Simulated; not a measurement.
**CdS: alloy series**

Start from CdS in the zinc blende structure (space group F-43m, No. 216).

```
CdS
1.0
    0.00000     2.96331     2.96331
    2.96331     0.00000     2.96331
    2.96331     2.96331     0.00000
S Cd
1 1
Cartesian
  4.44497   4.44497   4.44497
  0.00000   0.00000   0.00000
```

The other end (x = 1) is CdSi in the zinc blende structure (space group F-43m, No. 216; a hypothetical phase, not in the database extracts checked): 27.28 Å³/atom, gap zero; this end may not be an ambient phase.

Si replaces a fraction x of S; each row is one arrangement (x, atoms in the cell, starting space group or random), fully relaxed.

The values are results of DFT with PBE, PAW potentials and a 420 eV plane-wave cutoff, scalar-relativistic without spin-orbit coupling, not measurements.

Notes on the quantities. mixing energy: to 0.01 eV only: unlike meshes or grids; against an end that may be hypothetical; deviation of the volume from the linear: Vegard-type) interpolation.

| change | density | mixing energy | deviation of the volume from the linear | shortest interatomic distance |
|---|---|---|---|---|
| base | 4.61 g/cm³ | – | – | 2.566 Å |
| x(Si) = 0.333, 6 atoms, P3m1 | 4.53 g/cm³ | ? | ? | ? |
| x(Si) = 0.5, 8 atoms, P-4m2 | 4.63 g/cm³ | -0.01 eV/atom | -4.0 % | 2.523 Å |
| x(Si) = 0.75, 8 atoms, I-42m | 4.31 g/cm³ | +0.04 eV/atom | +1.0 % | 2.550 Å |
| x(Si) = 0.75, 8 atoms, Cm | 4.99 g/cm³ | -0.23 eV/atom | -12.7 % | 2.377 Å |

Problem. Some entries are withheld; estimate them.

Solution. 
- x(Si) = 0.333, 6 atoms, P3m1, mixing energy: +0.02 eV/atom
- x(Si) = 0.333, 6 atoms, P3m1, deviation of the volume from the linear: -0.7 %
- x(Si) = 0.333, 6 atoms, P3m1, shortest interatomic distance: 2.515 Å

These are small ordered cells, not random alloys; other orderings at the same x differ. No phonon test of stability was made. All final runs are without spin polarisation. Under x(Si) = 0.5, 8 atoms, P-4m2 and x(Si) = 0.75, 8 atoms, Cm the cell changed shape so far that it is another structure.
